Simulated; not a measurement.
zinc blende InN, (001) cell (InN held in this type, which need not be the stable form), on its own PBE lattice.

```
CELL_PARAMETERS angstrom
      3.57021     0.00000     0.00000
      0.00000     3.57021     0.00000
      0.00000     0.00000     5.04860
ATOMIC_POSITIONS crystal
  In 0.00000 0.00000 0.00000
  N  0.50000 0.00000 0.25000
  In 0.50000 0.50000 0.50000
  N  0.00000 0.50000 0.75000
```

Methods: PBE (plane waves to 420 eV, PAW); PBE with spin-orbit coupling (plane waves to 420 eV, PAW). Geometries and values that name no level are of the first. Values not marked SOC have no spin–orbit coupling; PBE gaps are too small against experiment. Its k-point mesh 9×9×6, Fermi–Dirac width 0.01 eV.

All levels ran on one geometry.

| level | mesh | gap (eV) | valence edge over the mean potential (eV) | conduction edge (eV) |
|---|---|---|---|---|
| PBE | 9×9×6 | under 0.05 | – | – |
| PBE+SOC | 9×9×6 | under 0.05 | – | – |
